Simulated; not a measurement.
**Response to strain in PbTe**

Base system: PbTe in the rock salt structure (space group Fm-3m, No. 225).

```
PbTe
1.0
    0.00000     3.26715     3.26715
    3.26715     0.00000     3.26715
    3.26715     3.26715     0.00000
Te Pb
1 1
Direct
  0.50000   0.50000   0.50000
  0.00000   0.00000   0.00000
```

Strains are applied to the cell and any free atomic positions relax.

Level of theory: r2SCAN/PAW, no spin-orbit coupling.

Candidates:
(a) isotropic strain −2.00 %
(b) isotropic strain −1.50 %
(c) isotropic strain −2.50 %
(d) isotropic strain −1.00 %
(e) isotropic strain −0.50 %

Notes on the quantities. energy relative to the base: free energy F.

Question: Order them by energy relative to the base, highest first.

Answer: (c) isotropic strain −2.50 % (+28 meV/atom), (a) isotropic strain −2.00 % (+18 meV/atom), (b) isotropic strain −1.50 % (+9.8 meV/atom), (d) isotropic strain −1.00 % (+4.3 meV/atom), (e) isotropic strain −0.50 % (+1.1 meV/atom)

No phonon test of stability was made.
